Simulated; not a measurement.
Results of HSE06 (PAW) for CrF₂ (P2₁/c, No. 14).

Settings: plane-wave cutoff 500 eV, 8×6×6 k mesh (along the axes of the cell as run), gaussian smearing 0.02 eV, spin-polarised start, scalar-relativistic PAW data made under PBE.

Cell (relaxed with r²SCAN):

Space group P2₁/c (No. 14); a = 3.5807 Å, b = 4.6630 Å, c = 5.5095 Å, α = 90.00°, β = 121.79°, γ = 90.00°

| atom | site | symmetry | x | y | z |
|---|---|---|---|---|---|
| Cr | 2a | -1 | 0.0000 | 0.0000 | 0.0000 |
| F | 4e | 1 | 0.2455 | 0.3015 | 0.2956 |

Problem. Give the computed band gap.

Solution. 
- band gap: 3.72 eV (on the SCF k mesh)

Note: the magnetic order was assumed, not searched for or taken from measurement; cell and atoms aren't relaxed at this level (pressure 1.7 GPa).

Computed values are for the static lattice.

The program is a code for electronic structure.
